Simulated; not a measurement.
The parent structure is WSe2 (space group Fm-3m, No. 225; a = 6.261 Å; ferromagnetic; a hypothetical phase, not in the database extracts checked).

The change: Br takes the place of Se on all its sites; the structure is relaxed again.

Levels (PAW, earlier PAW set): r2SCAN (500 eV, without spin-orbit coupling); HSE06 (420 eV, without spin-orbit coupling); HSE06+SOC (420 eV, noncollinear with spin-orbit coupling).

One geometry, relaxed with r2SCAN, under each level:

```csv
level,band gap,lowest conduction level above the VBM at special points
r2SCAN,1.08 eV,L 1.11 eV; X 1.19 eV; U 1.25 eV; Γ 2.18 eV
HSE06,1.97 eV,L 2.03 eV; X 2.09 eV; U 2.12 eV; Γ 2.83 eV
HSE06+SOC,2.05 eV,L 2.14 eV; X 2.20 eV; U 2.21 eV; Γ 2.82 eV
```

WBr2 was run as non-magnetic (no spin polarisation), unlike its ferromagnetic parent; magnetic states were not ruled out. Single points use the geometry relaxed with r2SCAN. HSE06 gaps are upper bounds (no full band path). Differences between runs with and without spin-orbit coupling are approximate. Spin-orbit coupling, missing from the scalar runs, can matter with W. Whether these cells are dynamically stable was not tested. As relaxed here, WBr2 is a hypothetical phase, not in the database extracts checked.
